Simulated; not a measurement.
**(CdS)6/(MgSe)4 wurtzite (11-20) superlattice on CdS (MgSe held in this type, which need not be the stable form)**

A (11-20) superlattice of 6 layers of CdS and 4 of MgSe (both in the wurtzite type), in-plane lattice that of CdS; the cell holds Cd12S12Mg8Se8 (MgSe held in this type, which need not be the stable form).

Level of theory: PBE (plane waves to 420 eV, PAW). Spin–orbit coupling is left out; PBE gaps are too small against experiment. Its k-point mesh 4×4×1, Fermi–Dirac width 0.01 eV.

- period = 21.17 Å
- in-plane lattice vector = 7.268 Å
- strain of bulk MgSe held on this lattice, in plane and along the normal = -1.43 and -0.52 %, then +1.05 %
- PBE gap of the superlattice over the mesh and listed points off it = 1.53 eV
- band offsets = not given, since the middle of a layer isn't like its bulk (the averaged potential bends, or planes rumple or pair)

```xyz
40
Lattice="7.2681 0.0000 0.0000 0.0000 6.8289 0.0000 0.0000 0.0000 21.1665" Properties=species:S:1:pos:R:3 pbc="T T T"
Cd    -0.0234     0.0383     0.0306
S      0.0248     2.6096     0.0077
Cd     4.8688     3.4528     0.0306
S      4.8206     6.0240     0.0077
Cd     3.6187     0.0435     2.1121
S      3.6492     2.6152     2.1291
Cd     1.2267     3.4579     2.1121
S      1.1961     6.0296     2.1291
Cd    -0.0088     0.0451     4.2297
S      0.0101     2.6173     4.2122
Cd     4.8542     3.4595     4.2297
S      4.8353     6.0318     4.2122
Cd     3.6252     0.0451     6.3109
S      3.6441     2.6173     6.3284
Cd     1.2202     3.4595     6.3109
S      1.2013     6.0318     6.3284
Cd    -0.0153     0.0435     8.4284
S      0.0152     2.6152     8.4114
Cd     4.8607     3.4579     8.4284
S      4.8302     6.0296     8.4114
Cd     3.6107     0.0383    10.5099
S      3.6588     2.6096    10.5329
Cd     1.2347     3.4528    10.5099
S      1.1866     6.0240    10.5329
Mg     0.0447    -0.0804    12.5910
Se    -0.0185     2.5087    12.6667
Mg     4.8007     3.3340    12.5910
Se     4.8639     5.9232    12.6667
Mg     3.6486    -0.0748    14.7973
Se     3.6427     2.5158    14.7614
Mg     1.1968     3.3397    14.7973
Se     1.2026     5.9302    14.7614
Mg     0.0145    -0.0748    16.9097
Se     0.0087     2.5158    16.9457
Mg     4.8309     3.3397    16.9097
Se     4.8367     5.9302    16.9457
Mg     3.6787    -0.0804    19.1161
Se     3.6155     2.5087    19.0403
Mg     1.1666     3.3340    19.1161
Se     1.2299     5.9232    19.0403
```
